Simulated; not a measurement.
```
TiN
1.0
    0.00000     2.10198     2.10198
    2.10198     0.00000     2.10198
    2.10198     2.10198     0.00000
N Ti
1 1
Direct
  0.00000   0.00000   0.00000
  0.50000   0.50000   0.50000
```

No spin polarisation.

A single point on ZrN with a change (Zr → Ti), its geometry relaxed with PBEsol.

Computed with r2SCAN, PAW, 500 eV (no spin-orbit coupling). Γ-centred 19×19×19 mesh, Fermi–Dirac width 0.05 eV.

Predict the band gap and pressure.


- Band gap: zero
- Pressure: 6.3 GPa

Single points use the geometry relaxed with PBEsol. Whether these cells are dynamically stable was not tested. All final runs are without spin polarisation. The cell was made from ZrN by this change: Zr → Ti.
